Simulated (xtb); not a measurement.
xtb 6.7.1, GFN2-xTB: Hf(Me)(acac)3, 47 atoms. The geometry is a generated start, not checked to be a minimum at this level.

```
Property                  Result
-----------------  -------------
run flags                 --grad
method                  GFN2-xTB
--acc                1 (default)
--etemp (K)        300 (default)
basis functions              122
valence electrons            128
```

Charge 0 and multiplicity 1 are set for this test and not shown to be the ground state.

One run each on 1 thread. Values of broydamp tried: 0.02, 0.05, 0.1, 0.2, 0.4 (default), 0.6, 0.8, 1.

Q: How does the count of SCC iterations change with broydamp, and where is it least?

A: Fewest SCC iterations, within one of each other: 0.2 with 17, 0.4 (default) with 17. The count rises to 26 at 1. All converge to one solution.

| broydamp | SCC iterations | end |
|---|---|---|
| 0.02 | 23 | same solution |
| 0.05 | 21 | same solution |
| 0.1 | 19 | same solution |
| 0.2 | 17 | same solution |
| 0.4 (default) | 17 | same solution |
| 0.6 | 20 | same solution |
| 0.8 | 21 | same solution |
| 1 | 26 | same solution |
